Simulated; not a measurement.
free sheet of monolayer 1H WTe2 [a metastable form]: Te40W20, 3 atomic planes, area 219 Å², cell height 16.6 Å with vacuum; both faces free, started from the relaxed sheet, in-plane cell fixed at 1.000 times the relaxed lattice. These are PBE, large-core Te (plane waves, PAW) values and carry that method's errors. Mean temperature 534 K, 12.0 ps sampled after 6.6 ps of Langevin dynamics; k-points: Γ only; no spin polarisation or spin-orbit coupling.

A denser in-plane k-mesh moves the forces of one frame by 0.02 eV/Å rms. Bonds are counted up to Te-W 3.15 Å; heights count from the centre of mass.

```json
[
 {"plane (from the bottom)": "1", "atoms": "Te20", "start height (Å)": "-1.81", "mean height (Å)": "-1.82", "spread of site heights (Å)": "0.00", "rms motion, normal (Å)": "0.11", "rms motion, in plane (Å)": "0.09", "in-plane shift from the start (Å)": "0.00", "coordination": "3.0"},
 {"plane (from the bottom)": "2", "atoms": "W20", "start height (Å)": "0.00", "mean height (Å)": "___", "spread of site heights (Å)": "___", "rms motion, normal (Å)": "___", "rms motion, in plane (Å)": "___", "in-plane shift from the start (Å)": "___", "coordination": "___"},
 {"plane (from the bottom)": "3", "atoms": "Te20", "start height (Å)": "1.81", "mean height (Å)": "___", "spread of site heights (Å)": "___", "rms motion, normal (Å)": "___", "rms motion, in plane (Å)": "___", "in-plane shift from the start (Å)": "___", "coordination": "___"}
]
```

Task: Complete the blanks.

Result: 
- 3, mean height (Å): 1.82
- 3, spread of site heights (Å): 0.00
- 3, rms motion, normal (Å): 0.11
- 3, rms motion, in plane (Å): 0.09
- 3, in-plane shift from the start (Å): 0.00
- 3, coordination: 3.0
- 2, mean height (Å): 0.00
- 2, spread of site heights (Å): 0.00
- 2, rms motion, normal (Å): 0.09
- 2, rms motion, in plane (Å): 0.09
- 2, in-plane shift from the start (Å): 0.01
- 2, coordination: 6.0
